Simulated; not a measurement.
# CaS: response to strain

Take CaS in the rock salt structure (space group Fm-3m, No. 225) as the base.

```xyz
2
Lattice="0.0000 2.8560 2.8560 2.8560 0.0000 2.8560 2.8560 2.8560 0.0000" Properties=species:S:1:pos:R:3 pbc="T T T"
Ca     0.0000     0.0000     0.0000
S      2.8560     2.8560     2.8560
```

Cartesian axes are those of the cell as printed.

Strains are applied to the cell and any free atomic positions relax.

Method: PBE (PAW, no spin-orbit coupling).

Notes on the quantities. energy relative to the base: free energy F.

| change | band gap | gap character | energy relative to the base | shortest interatomic distance |
|---|---|---|---|---|
| base | 2.38 eV | – | 0 meV/atom | 5.397 bohr |
| uniaxial strain ε_zz = −3.00 % | 2.28 eV | indirect, Γ → M | +9.1 meV/atom | 5.235 bohr |
| uniaxial strain ε_zz = −2.50 % | 2.30 eV | indirect, Γ → M | +6.2 meV/atom | 5.262 bohr |
| uniaxial strain ε_zz = −2.00 % | 2.32 eV | indirect, Γ → M | +3.9 meV/atom | 5.289 bohr |
| uniaxial strain ε_zz = −1.50 % | 2.33 eV | indirect, Γ → M | +2.1 meV/atom | 5.316 bohr |
| uniaxial strain ε_zz = −0.50 % | 2.37 eV | indirect, Γ → M | +0.2 meV/atom | 5.370 bohr |
| uniaxial strain ε_zz = +0.50 % | 2.39 eV | indirect, Γ → X | +0.2 meV/atom | 5.397 bohr |
| uniaxial strain ε_zz = +1.50 % | 2.41 eV | indirect, Γ → X | +1.9 meV/atom | 5.397 bohr |
| uniaxial strain ε_zz = +2.00 % | 2.42 eV | indirect, Γ → X | +3.3 meV/atom | 5.397 bohr |
| uniaxial strain ε_zz = +2.50 % | 2.43 eV | indirect, Γ → X | +5.1 meV/atom | 5.397 bohr |

No phonon test of stability was made. k-point labels follow each cell's own Brillouin zone.
